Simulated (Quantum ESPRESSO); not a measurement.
## Quantum ESPRESSO run on BaH₄O₃ (P2_1/m, 16 atoms in the cell): self-consistent single point

Method of the run: LDA (PZ), GBRV 1.5 ultrasoft (LDA) pseudopotentials (plane waves; Quantum ESPRESSO).

Input as run:

```fortran
&CONTROL
   calculation = 'scf',
   prefix = 'BaH4O3',
   outdir = './tmp',
   pseudo_dir = './',
   verbosity = 'high',
   tprnfor = .true.,
   tstress = .true.,
/
&SYSTEM
   ibrav = -12,
   A = 6.2650100000,
   B = 4.1905300000,
   C = 7.0924996623,
   cosAC = -0.407634139956,
   nat = 16,
   ntyp = 3,
   ecutwfc = 40,
   ecutrho = 200,
   occupations = 'fixed',
   nbnd = 34,
/
&ELECTRONS
   conv_thr = 1.0d-10,
/
ATOMIC_SPECIES
Ba   137.3270  ba_lda_v1.uspp.F.UPF
H      1.0080  h_lda_v1.4.uspp.F.UPF
O     15.9990  o_lda_v1.2.uspp.F.UPF
ATOMIC_POSITIONS {crystal}
Ba    0.3640400000    0.2500000000    0.2114500000
Ba    0.6359600000    0.7500000000    0.7885500000
H     0.1194500000    0.7500000000    0.3835500000
H     0.8805500000    0.2500000000    0.6164500000
H     0.7511900000    0.7500000000    0.3695800000
H     0.2488100000    0.2500000000    0.6304200000
H     0.1726700000    0.5589900000    0.8203500000
H     0.8273300000    0.4410100000    0.1796500000
H     0.8273300000    0.0589900000    0.1796500000
H     0.1726700000    0.9410100000    0.8203500000
O     0.1175900000    0.7500000000    0.8753000000
O     0.8824100000    0.2500000000    0.1247000000
O     0.2851800000    0.7500000000    0.4165800000
O     0.7148200000    0.2500000000    0.5834200000
O     0.7020800000    0.7500000000    0.2211500000
O     0.2979200000    0.2500000000    0.7788500000
K_POINTS {automatic}
3 4 3  0 0 0
```

Output, abridged:

```
     G-vector sticks info
     --------------------
     sticks:   dense  smooth     PW     G-vecs:    dense   smooth      PW
     Sum        1487    1189    349                54737    39193    6183

     bravais-lattice index     =          -12
     lattice parameter (alat)  =      11.8392  a.u.
     unit-cell volume          =    1147.4309 (a.u.)^3
     number of atoms/cell      =           16
     number of atomic types    =            3
     number of electrons       =        64.00
     number of Kohn-Sham states=           34
     kinetic-energy cutoff     =      40.0000  Ry
     charge density cutoff     =     200.0000  Ry
     scf convergence threshold =      1.0E-10
     mixing beta               =       0.7000
     number of iterations used =            8  plain     mixing
     Exchange-correlation= SLA  PZ   NOGX NOGC
                           (   1   1   0   0   0   0   0)

     crystal axes: (cart. coord. in units of alat)
               a(1) = (   1.000000   0.000000   0.000000 )
               a(2) = (   0.000000   0.668878   0.000000 )
               a(3) = (  -0.461475   0.000000   1.033755 )

     reciprocal axes: (cart. coord. in units 2 pi/alat)
               b(1) = (  1.000000 -0.000000  0.446407 )
               b(2) = (  0.000000  1.495040 -0.000000 )
               b(3) = (  0.000000  0.000000  0.967348 )

     ./ba_lda_v1.uspp.F.UPF
     Pseudo is Ultrasoft + core correction, Zval = 10.0
     Using radial grid of  907 points,  7 beta functions with:
     Q(r) pseudized with  6 coefficients,  rinner =    1.700   1.700   1.700
                                                       1.700   1.700   1.700
                                                       1.700

     ./h_lda_v1.4.uspp.F.UPF
     Pseudo is Ultrasoft, Zval =  1.0
     Using radial grid of  615 points,  2 beta functions with:
     Q(r) pseudized with  8 coefficients,  rinner =    0.700

     ./o_lda_v1.2.uspp.F.UPF
   [... lines left out ...]
        k(    4) = (   0.0000000   0.3737600   0.3224492), wk =   0.2222222
        k(    5) = (   0.0000000  -0.7475200   0.0000000), wk =   0.0555556
        k(    6) = (   0.0000000  -0.7475200   0.3224492), wk =   0.1111111
        k(    7) = (   0.3333333   0.0000000   0.1488022), wk =   0.1111111
        k(    8) = (   0.3333333   0.0000000   0.4712514), wk =   0.1111111
        k(    9) = (   0.3333333   0.0000000  -0.1736470), wk =   0.1111111
        k(   10) = (   0.3333333   0.3737600   0.1488022), wk =   0.2222222
        k(   11) = (   0.3333333   0.3737600   0.4712514), wk =   0.2222222
        k(   12) = (   0.3333333   0.3737600  -0.1736470), wk =   0.2222222
        k(   13) = (   0.3333333  -0.7475200   0.1488022), wk =   0.1111111
        k(   14) = (   0.3333333  -0.7475200   0.4712514), wk =   0.1111111
        k(   15) = (   0.3333333  -0.7475200  -0.1736470), wk =   0.1111111

     Dense  grid:    54737 G-vectors     FFT dimensions: (  54,  36,  64)

     Smooth grid:    39193 G-vectors     FFT dimensions: (  48,  32,  54)

     Initial potential from superposition of free atoms

     starting charge      63.9745, renormalised to      64.0000

     negative rho (up, down):  1.992E-01 0.000E+00
     Self-consistent Calculation

     iteration #  1     ecut=    40.00 Ry     beta= 0.70
     Davidson diagonalization with overlap

---- Real-time Memory Report at c_bands before calling an iterative solver
           361 MiB given to the printing process from OS
            97 MiB allocation reported by mallinfo(arena+hblkhd)
------------------
     ethr =  1.00E-02,  avg # of iterations =  2.0

     negative rho (up, down):  1.912E-01 0.000E+00

     total energy              =    -343.34827353 Ry
     estimated scf accuracy    <       2.60066711 Ry

     iteration #  2     ecut=    40.00 Ry     beta= 0.70
     Davidson diagonalization with overlap

---- Real-time Memory Report at c_bands before calling an iterative solver
           423 MiB given to the printing process from OS
           124 MiB allocation reported by mallinfo(arena+hblkhd)
------------------
     ethr =  4.06E-03,  avg # of iterations =  3.1

     negative rho (up, down):  1.881E-01 0.000E+00

     total energy              =    -343.88767675 Ry
   [... lines left out ...]
     estimated scf accuracy    <       0.09248376 Ry

   [... 9 blocks of this kind left out ...]

     iteration # 13     ecut=    40.00 Ry     beta= 0.70
     Davidson diagonalization with overlap

---- Real-time Memory Report at c_bands before calling an iterative solver
           440 MiB given to the printing process from OS
           136 MiB allocation reported by mallinfo(arena+hblkhd)
------------------
     ethr =  4.28E-12,  avg # of iterations =  3.0

     negative rho (up, down):  1.847E-01 0.000E+00

     total energy              =    -344.54213586 Ry
     estimated scf accuracy    <          1.0E-10 Ry

     iteration # 14     ecut=    40.00 Ry     beta= 0.70
     Davidson diagonalization with overlap

---- Real-time Memory Report at c_bands before calling an iterative solver
           440 MiB given to the printing process from OS
           136 MiB allocation reported by mallinfo(arena+hblkhd)
------------------
     ethr =  1.62E-13,  avg # of iterations =  3.0

     negative rho (up, down):  1.847E-01 0.000E+00
     End of self-consistent calculation

          k = 0.0000 0.0000 0.0000 (  4887 PWs)   bands (ev):

   -21.1791 -21.0928 -15.3401 -15.3050 -13.5218 -13.4958 -13.0034 -12.9401
    -6.5306  -6.4428  -6.3092  -6.2335  -6.1865  -6.0566  -3.4637  -3.4025
    -1.4566  -1.3377  -0.8868  -0.4388   0.1540   0.1982   1.6713   1.8185
     2.2954   2.2985   2.3120   2.4269   2.7358   2.8880   3.1646   3.3301
     7.4203   9.0408

     occupation numbers
     1.0000   1.0000   1.0000   1.0000   1.0000   1.0000   1.0000   1.0000
     1.0000   1.0000   1.0000   1.0000   1.0000   1.0000   1.0000   1.0000
     1.0000   1.0000   1.0000   1.0000   1.0000   1.0000   1.0000   1.0000
     1.0000   1.0000   1.0000   1.0000   1.0000   1.0000   1.0000   1.0000
     0.0000   0.0000

          k = 0.0000 0.0000 0.3224 (  4886 PWs)   bands (ev):

   -21.1578 -21.1142 -15.3346 -15.3180 -13.5252 -13.5118 -12.9756 -12.9332
    -6.4713  -6.4141  -6.2810  -6.2524  -6.2181  -6.1175  -3.4755  -3.3927
    -1.4720  -1.4174  -0.7401  -0.4688   0.0059   0.1793   1.7720   1.8438
     2.1610   2.3099   2.4226   2.4645   2.7778   2.8446   2.9558   3.3068
     8.0949   9.4216

     occupation numbers
     1.0000   1.0000   1.0000   1.0000   1.0000   1.0000   1.0000   1.0000
     1.0000   1.0000   1.0000   1.0000   1.0000   1.0000   1.0000   1.0000
     1.0000   1.0000   1.0000   1.0000   1.0000   1.0000   1.0000   1.0000
     1.0000   1.0000   1.0000   1.0000   1.0000   1.0000   1.0000   1.0000
     0.0000   0.0000

   [... 13 blocks of this kind left out ...]

     highest occupied, lowest unoccupied level (ev):     3.3301    7.4203

!    total energy              =    -344.54213586 Ry
     estimated scf accuracy    <          6.4E-11 Ry

     The total energy is the sum of the following terms:
     one-electron contribution =    -101.36531314 Ry
     hartree contribution      =      81.71554726 Ry
     xc contribution           =    -104.46816252 Ry
     ewald contribution        =    -220.42420746 Ry

     convergence has been achieved in  14 iterations

     negative rho (up, down):  1.847E-01 0.000E+00

     Forces acting on atoms (cartesian axes, Ry/au):
   [... lines left out ...]
     atom    5 type  2   force =    -0.00659171    0.00000000    0.04111114
     atom    6 type  2   force =     0.00659171    0.00000000   -0.04111114
     atom    7 type  2   force =     0.01851591   -0.03011470   -0.01127783
     atom    8 type  2   force =    -0.01851591    0.03011470    0.01127783
     atom    9 type  2   force =    -0.01851591   -0.03011470    0.01127783
     atom   10 type  2   force =     0.01851591    0.03011470   -0.01127783
     atom   11 type  3   force =    -0.03560457    0.00000000    0.02410363
     atom   12 type  3   force =     0.03560457   -0.00000000   -0.02410363
     atom   13 type  3   force =     0.04912719    0.00000000    0.00988562
     atom   14 type  3   force =    -0.04912719    0.00000000   -0.00988562
     atom   15 type  3   force =     0.00844989    0.00000000   -0.04461230
     atom   16 type  3   force =    -0.00844989   -0.00000000    0.04461230

     Total force =     0.159788     Total SCF correction =     0.000006

     negative rho (up, down):  1.847E-01 0.000E+00
          total   stress  (Ry/bohr**3)                   (kbar)     P=      -12.86
  -0.00005585   0.00000000  -0.00003294           -8.22        0.00       -4.85
   0.00000000  -0.00014007   0.00000000            0.00      -20.60        0.00
  -0.00003294   0.00000000  -0.00006625           -4.85        0.00       -9.75

   JOB DONE.
```

The run converged in 14 iterations.

The starting cell comes from a database of computed structures (which also holds hypothetical and non-ambient phases and stackings), without a prior relaxation at this level. Forces in this geometry exceed 1 eV/Å.

Cost on one core of a shared machine: roughly 90 s.
